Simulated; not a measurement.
Surface energy of the (10-11) surface of TiB2 in its 1x1 cell (cut with top plane B, bottom plane B), outermost plane spacing 0.34 Å in the ideal cut, worked from total energies, which count from the potentials' own zero.

Calculation: PBE (plane waves to 420 eV, PAW).

Slab: 18 atoms, B12Ti6, 10.9 Å thick at the start; k 13x9x1, smearing 0.1 eV, dipole-corrected; all atoms relaxed; held to the part of the start's symmetry that mesh and held atoms allow; no spin, no spin-orbit, no U.

```tsv
quantity	value
slab, B12Ti6	-16883.2181 eV
bulk cell, B2Ti, on the slab's in-plane mesh	-2814.6938 eV
area of one face	12.606 Å²
```

Question: What surface energy follows, as the mean over the slab's two faces?

Answer: the slab holds N = 6 bulk cells, so E(slab) − N·E(bulk) = 4.945 eV. Divided by 2A = 25.21 Å² this is 196.1 meV/Å², and with 1 eV/Å² = 16.02 J/m², γ = 3.14 J/m².
